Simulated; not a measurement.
Take InSb in the rock salt structure (space group Fm-3m, No. 225; a = 6.088 Å) as the base. This is a hypothetical phase at zero pressure, where InSb is zinc blende. Axes: x, y, z lie along the cube axes.

Computed with r2SCAN, PAW, 500 eV (no SOC).

Base values:

```
Property                        Result
-----------------------------  -------
Pressure                       0.0 GPa
Shortest interatomic distance  3.044 Å
```

One thing is altered: the cell is compressed by 2.91 % along y with no lateral relaxation; the atoms relax in the strained cell.

Problem. What does the calculation give for the energy relative to the base and the pressure after the change?

Solution. The energy increases by 10 meV/atom; the pressure goes from zero to 1.9 GPa.

No symmetry-breaking start was tried, so stability is untested.
